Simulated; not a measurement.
**BaTiO3 under a change: Ba → La**

Take BaTiO₃ (space group P4mm, No. 99; a = 3.9728 Å, c = 4.1123 Å) as the base.

Perturbation: full substitution Ba → La, then cell and atoms are relaxed.

All numbers come from DFT with r2SCAN, PAW potentials and a 500 eV plane-wave cutoff, no SOC, earlier PAW set. Γ-centred 12×12×12 mesh, Fermi–Dirac width 0.05 eV, for the changed cell.

```yaml
volume_per_atom: 12.17 Å³ (base 12.98 Å³)
density: 6.41 g/cm³ (base 5.97 g/cm³)
shortest_interatomic_distance: 3.717 bohr (base 3.443 bohr)
band_gap: zero (base 2.23 eV)
```

Final structure:

```
CELL_PARAMETERS angstrom
      3.93345     0.00000     0.00000
      0.00000     3.93345     0.00000
      0.00000     0.00000     3.93345
ATOMIC_POSITIONS crystal
  Ti 0.50000 0.50000 0.50000
  La 0.00000 0.00000 0.00000
  O  0.50000 0.50000 0.00000
  O  0.50000 0.00000 0.50000
  O  0.00000 0.50000 0.50000
```

No phonon test of stability was made. No Hubbard U is applied. Real LaTiO3 is an antiferromagnetic Mott insulator at low temperature, so the zero gap belongs to this non-magnetic treatment. The final runs are not spin-polarised. An odd electron count without spin: LaTiO3. On relaxing, LaTiO3 lost the polar distortion and became a cubic perovskite (Pm-3m). The five-atom cell cannot show the octahedral tilts that make real LaTiO3 orthorhombic.
